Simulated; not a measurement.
Adsorption energy and surface dipole of H on the 1x1 (0001) surface of TiB2 (cut with top plane 2 B), one in a 1x1 cell, started halfway between a B atom and the centre of the B hexagon, worked from the runs' numbers; total energies count from the potentials' own zero.

All values below come from PBE (plane waves to 420 eV, PAW).

Slab: 12 atoms, 9.5 Å thick at the start under the adsorbate (thin: gaps and levels are the slab's own); k 10x10x1, smearing 0.1 eV, dipole-corrected; 5 atoms held, the rest relaxed; held to the start's symmetry, so lower structures may exist; no spin, no spin-orbit, no U, no dispersion correction. At the end it sits on top of one B atom. In PBE it is, or lies within 0.03 eV of, the lowest of the starts that converged.

```tsv
quantity	value
slab with the adsorbate	-8769.490 eV
clean slab, same cell and mesh	-8752.979 eV
reference, ½ H2(g)	-15.872 eV
area of the cell	7.96 Å²
change of the step from the bottom to the top vacuum level	-1.391 eV
```

Q: What is the adsorption energy against this reference?

A: E(slab + adsorbate) − E(slab) − E(reference) = -0.64 eV, so in this state the adsorbate is more stable than in the reference, at a coverage of 12.56 a nm².

Q: What dipole does adsorption add to the slab along the outward normal (Helmholtz relation, ε₀ = 0.005526 e/(V·Å))?

A: p = −ε₀·A·ΔV = 0.061 e·Å = 0.29 D; its positive end points to the vacuum, which lowers the vacuum level.
